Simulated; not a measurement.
NH3 on the (0001) surface of wurtzite GaN (2x2 with 3 H on 4 top atoms; a constructed slab, bottom: 3 H on 4 bottom sites), one in a cell of 36 Å², energies for each. Energies are against NH3(g), without zero-point or thermal terms; each row is named by its start (#2, #3: further inequivalent places of a kind).

Host crystal: wurtzite GaN, with a band gap (PBE, scalar-relativistic without spin-orbit coupling).

These are PBE with D3(BJ) dispersion (plane waves to 420 eV, PAW) values and carry that method's errors.

Slab: 50 atoms, 13.8 Å thick at the start with caps and adatoms under the adsorbate (thin: gaps and levels are the slab's own); k 4x4x1, smearing 0.01 eV, dipole-corrected; 23 atoms held, the rest relaxed; each run with such symmetry as its start has; no spin, no spin-orbit, no U.

A negative adsorption energy means that the adsorbate is more stable on the surface than in its reference. Starts that drift may end in the same place. Heights count from the host atoms within 0.3 Å of the top one.

```csv
starting site,E_ads (eV),height (Å),nearest host atom (Å),bonded to,change of the vacuum step (eV),lateral drift (Å)
top H,-1.72,0.27,Ga 2.08,Ga,-2.12,3.2
top H #2,-1.72,0.27,Ga 2.08,Ga,-2.12,3.2
hollow H-H-H,…,…,H 3.05,none within bonding distance,0.08,0.2
hollow beside H,-1.72,0.27,Ga 2.08,Ga,-2.12,1.6
bridge H-H (span 3.2 Å),-1.72,0.27,Ga 2.08,Ga,-2.13,2.8
```

Task: Some entries are withheld; supply them.

Result: 
- hollow H-H-H, E_ads (eV): -0.13
- hollow H-H-H, height (Å): 2.48
